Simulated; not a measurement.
# Ir under a change: Os on a Ir site, symmetric start

The reference is an 8-atom supercell of Ir in the fcc (Cu type) structure (space group Fm-3m, No. 225; a = 3.871 Å) at its relaxed geometry.

The change: one Ir atom is replaced by Os, atoms relaxed at fixed cell.

Calculations: DFT with PBE, PAW potentials and a 420 eV plane-wave cutoff, no spin-orbit coupling. Settings: 8×8×8 k-points, 0.05 eV Fermi–Dirac smearing. The base's 0.2 GPa is left over from this k-mesh: on a denser one (21×21×21 for the one-atom cell) the same Ir lattice has a pressure of 0.0 GPa.

```csv
quantity,base,changed,shift
pressure,0.2 GPa,-0.7 GPa,-0.9 GPa
energy gained by relaxation,–,0.00 eV,–
largest displacement of a host atom from its site in the perfect cell,–,0.00 Å,–
mean distance from the defect site to its nearest host atoms,5.17 bohr,5.17 bohr,0.00 bohr
```

Cost of the whole job for the changed cell (relaxation, final SCF and bands): around 24 core-seconds (rough).

The cell is small, so the values are those of an ordered compound at a high defect concentration; dilute-limit values will differ. In this cell symmetry holds every atom on its site, so the zero displacements and relaxation energy are forced by the cell and don't show how Ir relaxes around Os in a larger one. No start with broken symmetry was tried. The final runs are not spin-polarised. An odd electron count without spin: Ir7Os. The defect cell is not spin-polarised.
